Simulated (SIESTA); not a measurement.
A self-consistent single point of Pt3Ti (P1, 4 atoms in the cell) with SIESTA

Computed with GGA PBE, numerical atomic orbitals DZP, PseudoDojo PBE standard norm-conserving potentials (rewritten from UPF to PSML) (SIESTA).

The input file:

```
# files in the folder: Ti.psml Pt.psml (PseudoDojo PBE standard)
SystemName  Pt3Ti
SystemLabel Pt3Ti

NumberOfAtoms                4
NumberOfSpecies              2
%block ChemicalSpeciesLabel
  1 22 Ti
  2 78 Pt
%endblock ChemicalSpeciesLabel
LatticeConstant              1.0 Ang
%block LatticeVectors
     3.920000000    0.000000000    0.000000000
     0.000000000    3.920000000    0.000000000
     0.000000000    0.000000000    3.920000000
%endblock LatticeVectors
AtomicCoordinatesFormat      Bohr
%block AtomicCoordinatesAndAtomicSpecies
    -0.020600887    0.014148757    0.000511133  1
     0.008978164    3.753961658    3.746472447  2
     3.651231308   -0.029260519    3.624889433  2
     3.768117823    3.668869105    0.035853396  2
%endblock AtomicCoordinatesAndAtomicSpecies

XC.functional                GGA
XC.authors                   PBE
PAO.BasisSize                DZP
PAO.EnergyShift              0.01 Ry
MeshCutoff                   300 Ry
%block kgrid.MonkhorstPack
    7   0   0  0.0
    0   7   0  0.0
    0   0   7  0.0
%endblock kgrid.MonkhorstPack
OccupationFunction           MP
OccupationMPOrder            0
ElectronicTemperature        272.0 meV

MaxSCFIterations             150
SCF.Mixer.Method             Broyden
SCF.Mixer.Weight             0.1
SCF.Mixer.History            6
SCF.DM.Tolerance             1.0E-04
Diag.ParallelOverK           true
WriteForces                  true
Charge.Mulliken              end
```

Log, with long lists cut:

```
reinit: Reading from file input.fdf

reinit: System Name: Pt3Ti
reinit: System Label: Pt3Ti

coor:   Atomic-coordinates input format  =     Cartesian coordinates
coor:                                            (in Bohr units)

siesta: Atomic coordinates (Bohr) and species
siesta:     -0.02060   0.01415   0.00051  1        1
siesta:      0.00898   3.75396   3.74647  2        2
siesta:      3.65123  -0.02926   3.62489  2        3
siesta:      3.76812   3.66887   0.03585  2        4

siesta: System type = bulk

initatomlists: Number of atoms, orbitals, and projectors:      4    76   114

siesta: ******************** Simulation parameters ****************************
redata: Spin configuration                          = none
redata: Time-Reversal Symmetry                      = T
redata: Number of Atomic Species                    =        2
redata: Mesh Cutoff                                 =   300.0000 Ry
redata: Net charge of the system                    =     0.0000 |e|
redata: Min. number of SCF Iter                     =        0
redata: Max. number of SCF Iter                     =      150
redata: SCF convergence failure will abort job
redata: SCF mix quantity                            = Hamiltonian
redata: Mix DM or H after convergence               =   F
redata: Recompute H after scf cycle                 =   F
redata: Mix DM in first SCF step                    =   T
redata: No kicks to SCF
redata: DM Mixing Weight for Kicks                  =     0.5000
redata: Require Harris convergence for SCF          =   F
redata: Harris energy tolerance for SCF             =     0.000100 eV
redata: Require DM convergence for SCF              =   T
redata: DM tolerance for SCF                        =     0.000100
redata: Require EDM convergence for SCF             =   F
redata: EDM tolerance for SCF                       =     0.001000 eV
redata: Require H convergence for SCF               =   T
   [... lines left out ...]
diag: Used triangular part                          = Lower
diag: Absolute tolerance                            =  0.100E-15
diag: Orthogonalization factor                      =  0.100E-05
diag: Memory factor                                 =  1.0000

superc: Internal auxiliary supercell:     5 x     5 x     5  =     125
superc: Number of atoms, orbitals, and projectors:    500   9500  14250

                        Single-point calculation

superc: Internal auxiliary supercell:     5 x     5 x     5  =     125
superc: Number of atoms, orbitals, and projectors:    500   9500  14250

outcell: Unit cell vectors (Ang):
        3.920000    0.000000    0.000000
        0.000000    3.920000    0.000000
        0.000000    0.000000    3.920000

outcell: Cell vector modules (Ang)   :    3.920000    3.920000    3.920000
outcell: Cell angles (23,13,12) (deg):     90.0000     90.0000     90.0000
outcell: Cell volume (Ang**3)        :     60.2363
new_DM -- step:     1
Initializing Density Matrix...

Attempting to read DM from file... Failed...
DM filled with atomic data:

InitMesh: MESH = 48 x 48 x 48 = 110592
InitMesh: Mesh cutoff (required, used) =   300.000   414.393 Ry

stepf: Methfessel-Paxton step function
       Using Hermite-Gauss polynomials of order  0
        iscf     Eharris(eV)        E_KS(eV)     FreeEng(eV)     dDmax    Ef(eV) dHmax(eV)
   scf:    1   -12054.762482   -12207.233766   -12207.373109  1.244174 -0.708223 29.761086
   scf:    2   -12260.898696   -12270.059629   -12270.080270  1.181273 -0.620757 12.081679
   scf:    3   -12273.539250   -12271.892114   -12271.920900  0.089449 -0.856740  8.830744
   scf:    4   -12233.854072   -12262.125885   -12262.338775  0.457304 -2.824280 18.155335
   scf:    5   -12269.739357   -12274.789951   -12274.828929  0.284665 -2.210245  3.938294
   scf:    6   -12275.475687   -12275.355132   -12275.417770  0.057692 -2.336382  0.361867
   [... 3 lines left out ...]
   scf:   10   -12275.339051   -12275.351431   -12275.412352  0.006320 -2.358827  0.506511
   scf:   11   -12275.355766   -12275.357839   -12275.422415  0.007888 -2.375752  0.016986
   scf:   12   -12275.357471   -12275.357666   -12275.422426  0.000431 -2.376955  0.008086
   scf:   13   -12275.357764   -12275.357716   -12275.422428  0.000082 -2.376824  0.001982
   scf:   14   -12275.357736   -12275.357726   -12275.422428  0.000022 -2.376804  0.000687
SCF Convergence by DM+H criterion
max |DM_out - DM_in|         :     0.0000215702
max |H_out - H_in|      (eV) :     0.0006871708
SCF cycle converged after 14 iterations

Using DM_out to compute the final energy and forces

siesta: E_KS(eV) =           -12275.3577

siesta: E_KS - E_eggbox =    -12275.3577

siesta: Atomic forces (eV/Ang):
     1    0.064195   -0.024433   -0.049132
     2   -0.052481   -0.364906   -0.028680
     3    0.274611    0.323722    0.566022
     4   -0.293676    0.053229   -0.484713
   Tot   -0.007351   -0.012389    0.003498
   Max    0.566022
   Res    0.284089    sqrt( Sum f_i^2 / 3N )
   Max    0.566022    constrained

Stress tensor Voigt[x,y,z,yz,xz,xy] (kbar):      -25.37      -28.54      -25.46        0.68        1.12       -2.40
(Free)E + p*V (eV/cell)   -12274.4278
Target enthalpy (eV/cell)   -12275.4224

siesta: Program's energy decomposition (eV):
siesta: Ebs     =     -2171.423590
siesta: Eions   =     17048.360357
siesta: Ena     =      2455.844610
siesta: Ekin    =      3672.659336
siesta: Enl     =       665.061735
siesta: Eso     =         0.000000
siesta: Edftu   =         0.000000
siesta: DEna    =       152.597081
siesta: DUscf   =         5.132765
siesta: DUext   =         0.000000
siesta: Ex      =     -2043.604328
siesta: Ec      =      -134.688568
siesta: Exc     =     -2178.292896
siesta: Eharris =    -12275.357736
siesta: Etot    =    -12275.357726
siesta: FreeEng =    -12275.422428

siesta: Atomic forces (eV/Ang):
siesta:      1    0.064195   -0.024433   -0.049132
siesta:      2   -0.052481   -0.364906   -0.028680
siesta:      3    0.274611    0.323722    0.566022
siesta:      4   -0.293676    0.053229   -0.484713
siesta: ----------------------------------------
siesta:    Tot   -0.007351   -0.012389    0.003498

siesta: Stress tensor (static) (eV/Ang**3):
siesta:    -0.015832   -0.001501    0.000701
siesta:    -0.001501   -0.017815    0.000427
siesta:     0.000701    0.000427   -0.015891

siesta: Cell volume =         60.236288 Ang**3

siesta: Pressure (static):
siesta:                Solid            Molecule  Units
   [... lines left out ...]
siesta:          26.45656106         23.32769283  kBar
   [... lines left out ...]
               3s      4s      4s      3py     3pz     3px     4py     4pz
               4px     3dxy    3dyz    3dz2    3dxz    3dx2-y2 3dxy    3dyz
               3dz2    3dxz    3dx2-y2
   1 12.019   1.950   0.831  -0.082   1.974   1.975   1.974   0.341   0.341
              0.341   0.565   0.564   0.411   0.566   0.412  -0.029  -0.028

             -0.029  -0.029  -0.029

Species: Pt
Atom  Qatom  Qorb
               5s      6s      6s      5py     5pz     5px     6py     6pz
               6px     5dxy    5dyz    5dz2    5dxz    5dx2-y2 5dxy    5dyz
               5dz2    5dxz    5dx2-y2
   2 17.994   1.927   0.880  -0.147   1.979   1.979   1.982   0.308   0.308
              0.339   1.552   1.685   1.658   1.552   1.698   0.072   0.026

              0.064   0.072   0.061
   3 17.994   1.927   0.878  -0.146   1.982   1.979   1.979   0.339   0.308
              0.308   1.554   1.553   1.658   1.685   1.698   0.071   0.072

              0.064   0.026   0.061
   4 17.993   1.927   0.878  -0.146   1.979   1.982   1.979   0.308   0.339
              0.307   1.685   1.554   1.719   1.552   1.637   0.026   0.071

              0.059   0.072   0.066

mulliken: Qtot =       66.000

Mulliken Atomic Populations:
Atom #   charge [q] valence [e]  Species
     1    -0.018636   12.018636  Ti
     2     0.006014   17.993986  Pt
     3     0.005835   17.994165  Pt
     4     0.006787   17.993213  Pt
 Total     0.000000
```

The run converged in 14 iterations.

The starting cell has typed, rounded lattice constants, without a prior relaxation at this level. Its atoms were displaced at random from the sites of space group no. 221. Spin polarisation is off. Values carry the incompleteness of an atom-centred basis.
